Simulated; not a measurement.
# Worked sum: formation energy of Li3Bi (Fm-3m) from the elements

Subject: the formation energy of Li3Bi (Fm-3m) from the elements. Reaction: Bi (R-3m) + 3 Li (bcc) → Li3Bi (Fm-3m). A negative value means that the right-hand side lies lower. The value is per atom of the solid.

Li3Bi (Fm-3m), 4 atoms in the cell; this is a cell whose start was taken from, or built on, an entry of a structure database, and that this text hasn't matched to a measured one. Conventional cell: a = b = c = 6.7242 Å, α = β = γ = 90.00°.

Method: PAW, neutral cells at 0 K with nuclei at rest, on structures from PBE. The program runs with its default PAW set. Other levels take these structures. The lattices are those relaxed with PBE, so at other levels the solids can be strained, which adds to the spread. A dispersion term (D3(BJ), or D4 for r2SCAN) was computed beside these levels and is taken off wherever the name lacks it. Spin-orbit coupling is left out.

Total energies of the cells in eV, at zero smearing width. They compare only within one column; the weights balance every element.

| cell | atoms | weight | r2SCAN | RPBE |
|---|---|---|---|---|
| Li3Bi (Fm-3m) | 4 | +2 | -13028.95712 | -13030.51144 |
| Bi (R-3m) | 2 | −1 | -24822.10281 | -24824.23463 |
| Li (bcc) | 1 | −6 | -205.13307 | -205.43851 |

r2SCAN: 2 × (-13028.95712) − (-24822.10281) − 6 × (-205.13307) = -5.013 eV; dividing by 8 atoms gives -0.63 eV/atom.

RPBE: 2 × (-13030.51144) − (-24824.23463) − 6 × (-205.43851) = -4.157 eV; dividing by 8 atoms gives -0.52 eV/atom.

What follows from the r2SCAN value: A formula unit of Li3Bi has 4 atoms, so it forms with -0.6266 × 4 = -2.506 eV, or -241.8 kJ/mol at 96.485 kJ/mol per eV.
